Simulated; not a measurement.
## Hypothetical cubic Laves (MgCu2 type) Ga2Pt: uniaxial strain ε_xx = −1.31 %

Take Ga$_{2}$Pt in the cubic Laves (MgCu2 type) structure (space group Fd-3m, No. 227; a = 7.328 Å; a hypothetical phase, not in the database extracts checked) as the base. Axes: x, y, z lie along the cube axes.

One thing is altered: the cell is compressed by 1.31 % along x with no lateral relaxation, atoms relaxed at fixed cell.

Level of theory: PBE, PAW, 420 eV (spin-orbit coupling left out). k-mesh 11×11×11 (Γ-centred); smearing 0.05 eV (Fermi–Dirac).

```csv
quantity,base,changed,shift
volume per atom,16.40 Å³,16.18 Å³,-0.215 Å³
space group,Fd-3m (No. 227),I4_1/amd (No. 141),–
shortest interatomic distance,2.591 Å,2.574 Å,-0.017 Å
energy relative to the base (free energy F),0 meV/atom,+0.3 meV/atom,+0.3 meV/atom
"pressure (mean of the normal stresses, compression positive)",0.0 GPa,1.3 GPa,+1.3 GPa
band gap,zero,zero,–
"stress (xx, yy, zz, yz, xz, xy; compression positive) (rough)",–,"(0.4, 1.8, 1.8, 0.0, 0.0, 0.0) GPa",–
```

Cost of the whole job for the changed cell (relaxation, final SCF and bands): around 80 core-seconds (rough).

Without a gap, meshes like the base's 11×11×11 leave anisotropic stresses uncertain by several tenths of a GPa, and small strain energies with them. Compression along x raises the stress across it (1.8 GPa) more than along it (0.4 GPa). This suggests C11 < C12, so that the cubic cell, held by its symmetry, would be unstable against a tetragonal distortion. Phonons were not computed. The final runs are not spin-polarised.
